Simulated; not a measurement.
**The (211) surface of rock-salt NbC in its 1x1 cell (cut with top plane C + Nb, bottom plane C + Nb), outermost plane spacing 0.92 Å in the ideal cut**

Calculation: PBE (plane waves to 420 eV, PAW).

Model: 24-atom slab, C12Nb12, 10.1 Å thick at the start (thin: gaps and levels are the slab's own), 12x5x1 mesh, Fermi-Dirac 0.1 eV, dipole correction, all atoms relaxed; start symmetry kept, larger cells not searched; no spin, no spin-orbit, no U.

surface energy (mean of both faces): 3.09 J/m²
surface energy before relaxation: 3.89 J/m²
work function of the top face: 4.02 eV
energy released by relaxation: 2.46 eV
cost: around 9 core-minutes (rough)
